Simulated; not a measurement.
WC, alloy series

Consider WC (space group P-6m2, No. 187; a = 2.922 Å, c = 2.847 Å).

The other end (x = 1) is WGe (space group P-6m2, No. 187; a hypothetical phase, not in the database extracts checked): 16.12 Å³/atom, gap zero; this end may not be an ambient phase.

Ge replaces a fraction x of C; each row is one arrangement (x, atoms in the cell, starting space group or random), fully relaxed.

Levels (PAW): PBE (420 eV, no spin-orbit coupling); PBEsol (420 eV, without spin-orbit coupling).

The base cell above is that of PBE; each level relaxes its own structures.

Notes on the quantities. mixing energy: to 0.01 eV only: unlike meshes or grids; against an end that may be hypothetical.

| case | mixing energy, PBE | mixing energy, PBEsol |
|---|---|---|
| x(Ge) = 0.333, 6 atoms, R32 | +0.48 eV/atom | (withheld) |
| x(Ge) = 0.333, 6 atoms, P-6m2 | +0.12 eV/atom | (withheld) |
| x(Ge) = 0.5, 8 atoms, Cmc2_1 | +0.37 eV/atom | +0.39 eV/atom |
| x(Ge) = 0.5, 8 atoms, Pmc2_1 | +0.19 eV/atom | +0.20 eV/atom |
| x(Ge) = 0.667, 6 atoms, P-62m | +0.20 eV/atom | (withheld) |
| x(Ge) = 0.75, 8 atoms, Imm2 | +0.18 eV/atom | +0.18 eV/atom |

Task: Some entries are withheld; estimate them.

Result: 
- x(Ge) = 0.333, 6 atoms, R32, mixing energy, PBEsol: +0.48 eV/atom
- x(Ge) = 0.333, 6 atoms, P-6m2, mixing energy, PBEsol: +0.11 eV/atom
- x(Ge) = 0.667, 6 atoms, P-62m, mixing energy, PBEsol: +0.20 eV/atom

The two levels differ by at most about 0.03 eV/atom. Near ties aside, they put the cases in the same order.

Each cell is one ordered arrangement of few atoms, which overstates ordering effects compared with a random alloy. No phonon test of stability was made. All final runs are without spin polarisation.
